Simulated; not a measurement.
Input and output of a self-consistent single point for C (P-1, 2 atoms in the cell) (unnamed code).

Method of the run: HSE06, PAW files made with PBE (plane waves; the unnamed code).

```
CELL_PARAMETERS angstrom
      0.00000     1.78038     1.78038
      1.78038     0.00000     1.78038
      1.78038     1.78038     0.00000
ATOMIC_POSITIONS crystal
  C  0.50757 0.49619 0.50114
  C  0.74243 0.75381 0.74886
```

Reference input (self-consistent single point, DFT, PBE0, plane waves, PAW files made with PBE): basis.ecutwfc = 420 eV; kpoints.mp_grid.grid = 6 6 6; hamiltonian.xc = pbe0; hamiltonian.pseudopotentials = {kind: paw} (an earlier, softer set of the program's PAW files); scf.occupations.method = fixed. This run's input differs from it in these lines:

Unnamed-code input:
```diff
@@ -13,3 +13,3 @@
 hamiltonian:
-  xc: pbe0
+  xc: hse06
   pseudopotentials: { paw: { folder: ./paw }, kind: paw }
```

Output (repeated stretches shortened):

```
   [... inner SCF lines left out ...]
SCF 1 stopped early in 3 iterations: F = -501.581939 eV  dr2 = 1.14e-3
Functional: x = pbe(κ = 0.804, μ = 0.2195149727645171) + 0.25 (exact − pbe) at short range (hse, ω = 0.20786987370883472 Å⁻¹), c = pbe(β = 0.06672455060314922); HSE06 as pw.x's `hse` composes it (authors' and Libxc's form: `xc: wpbeh`)
Exchange kernel: α = 0.2500, screened, ω = 0.2079 Å⁻¹, Wigner–Seitz truncation, v(0) = 1017.4827 eV·Å³, q-mesh 6×6×6, nearest image of the exchange supercell L = 15.11 Å, pair-density grid 15×15×15, without the augmentation charges, whose exchange [...]
SCF 2 stopped early in 5 iterations: F = -501.731947 eV  dr2 = 2.38e-7
hybrid outer 1: dexx = +2.014e-3 eV, tail = 9.09e-6 eV
Exchange kernel: α = 0.2500, screened, ω = 0.2079 Å⁻¹, Wigner–Seitz truncation, v(0) = 1017.4827 eV·Å³, q-mesh 6×6×6, nearest image of the exchange supercell L = 15.11 Å, pair-density grid 15×15×15, without the augmentation charges, whose exchange [...]
SCF 3 converged in 4 iterations: F = -501.731964 eV  dr2 = 1.27e-10
hybrid outer 2: dexx = +1.419e-7 eV, tail = 3.69e-9 eV, Δε = 2.89e-3 eV (about 6.02e-5 eV left of the loop's levels), ΔF = 9.69e-4 eV/Å (tail 2.83e-4)
hybrid SCF converged: 2 outer / 9 inner (+3 warm-up), last move |dexx| = 1.42e-7 eV, tail = 3.69e-9 eV
Stability not checked (fock_operator)
Free energy (F): -501.731964 eV
Frozen-core exchange: fock
Internal energy: -501.731964 eV  (E = F + TS)
E sigma→0 (E₀):  -501.731964 eV
Fermi energy:    13.475113 eV
--- Forces (eV/Å), atoms counted from 1 ---
  atom   1  C      0.33529524    -1.24227409    -0.50804951
  atom   2  C     -0.33529524     1.24227409     0.50804951
--- Stress (GPa, compression-positive) ---
       -5.413221       0.427925       1.365098
        0.427925      -5.669249      -0.163368
        1.365098      -0.163368      -5.439571
  P = ⅓ Tr σ = -5.5073 GPa (-55.073 kbar)
  The stress holds the Pulay correction. Without it, at fixed plane waves, as pw.x and ABINIT print it: P = -5.9888 GPa
```

The run converged, with 12 iterations in all over 3 SCF loops. Against the reference run the pressure moves little (-5.57 to -5.51 GPa), the largest force hardly changes (1.390 to 1.383 eV/Å) and the gap on the mesh goes from 5.405 to 4.659 eV.

The starting cell comes from a database of computed structures (which also holds hypothetical and non-ambient phases and stackings), without a prior relaxation at this level. Its atoms were displaced at random from the sites of space group no. 227. With a pressure of about -6 GPa the cell is away from its equilibrium volume at this level. Forces in this geometry exceed 1 eV/Å. The unnamed code's pressure includes its estimate of the finite-basis (Pulay) stress.
